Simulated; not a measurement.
Start of a relaxation of a one-dimensional RbBr body, 2 atoms a period:

```yaml
crystal:
  lattice:
    - [11.00000, 0.00000, 0.00000]
    - [0.00000, 11.00000, 0.00000]
    - [0.00000, 0.00000, 6.26400]
  atoms:
    - { symbol: Rb, position: [0.50000, 0.50000, 0.00000] }
    - { symbol: Br, position: [0.50000, 0.50000, 0.50000] }
```

Level of theory: PBE (plane waves to 420 eV, PAW). Mesh 1×1×48. No spin polarisation. It repeats along c; a and b span vacuum. A hypothetical model. Values not marked SOC lack spin–orbit coupling. Fermi–Dirac width 0.02 eV. Atoms and the period are free.

### Question
What does it relax into, and how much energy is released?

### Answer
The free energy falls by 0.005 eV a period. Only the period changes: symmetry holds the chain straight and evenly spaced, so this doesn't test whether it would buckle or pair up.

```yaml
crystal:
  lattice:
    - [11.00000, 0.00000, 0.00000]
    - [0.00000, 11.00000, 0.00000]
    - [0.00000, 0.00000, 6.34901]
  atoms:
    - { symbol: Rb, position: [0.50000, 0.50000, 0.00000] }
    - { symbol: Br, position: [0.50000, 0.50000, 0.50000] }
```
